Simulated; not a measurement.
Given:

End structure of the 1x1 (100) surface of rock-salt TiC (cut with top plane C + Ti):

```yaml
crystal:
  lattice:
    - [6.12783, 0.00000, 0.00000]
    - [0.00000, 6.12783, 0.00000]
    - [0.00000, 0.00000, 25.50000]
  atoms:
    - { symbol: C, position: [0.00000, 0.00000, 0.37102] }
    - { symbol: C, position: [0.00000, 0.50000, 0.37102] }
    - { symbol: C, position: [0.50000, 0.00000, 0.37102] }
    - { symbol: C, position: [0.50000, 0.50000, 0.37102] }
    - { symbol: Ti, position: [0.25000, 0.25000, 0.37574] }
    - { symbol: Ti, position: [0.25000, 0.75000, 0.37574] }
    - { symbol: Ti, position: [0.75000, 0.25000, 0.37574] }
    - { symbol: Ti, position: [0.75000, 0.75000, 0.37574] }
    - { symbol: C, position: [0.25000, 0.25000, 0.45751] }
    - { symbol: C, position: [0.25000, 0.75000, 0.45751] }
    - { symbol: C, position: [0.75000, 0.25000, 0.45751] }
    - { symbol: C, position: [0.75000, 0.75000, 0.45751] }
    - { symbol: Ti, position: [0.00000, 0.00000, 0.45820] }
    - { symbol: Ti, position: [0.00000, 0.50000, 0.45820] }
    - { symbol: Ti, position: [0.50000, 0.00000, 0.45820] }
    - { symbol: Ti, position: [0.50000, 0.50000, 0.45820] }
    - { symbol: C, position: [0.00000, 0.00000, 0.54249] }
    - { symbol: C, position: [0.00000, 0.50000, 0.54249] }
    - { symbol: C, position: [0.50000, 0.00000, 0.54249] }
    - { symbol: C, position: [0.50000, 0.50000, 0.54249] }
    - { symbol: Ti, position: [0.25000, 0.25000, 0.54180] }
    - { symbol: Ti, position: [0.25000, 0.75000, 0.54180] }
    - { symbol: Ti, position: [0.75000, 0.25000, 0.54180] }
    - { symbol: Ti, position: [0.75000, 0.75000, 0.54180] }
    - { symbol: C, position: [0.25000, 0.25000, 0.62898] }
    - { symbol: C, position: [0.25000, 0.75000, 0.62898] }
    - { symbol: C, position: [0.75000, 0.25000, 0.62898] }
    - { symbol: C, position: [0.75000, 0.75000, 0.62898] }
    - { symbol: Ti, position: [0.00000, 0.00000, 0.62426] }
    - { symbol: Ti, position: [0.00000, 0.50000, 0.62426] }
    - { symbol: Ti, position: [0.50000, 0.00000, 0.62426] }
    - { symbol: Ti, position: [0.50000, 0.50000, 0.62426] }
```

Set-up: 32 atoms, 6.6 Å thick at the start (thin: gaps and levels are the slab's own); mesh 5x5x1; 0.1 eV smearing; dipole correction on; 16 atoms held, the rest relaxed; symmetry of the start imposed; no spin, no spin-orbit, no U.

Problem. Give the work function of the top face at the level the program with PBE.

Solution. 4.45 eV
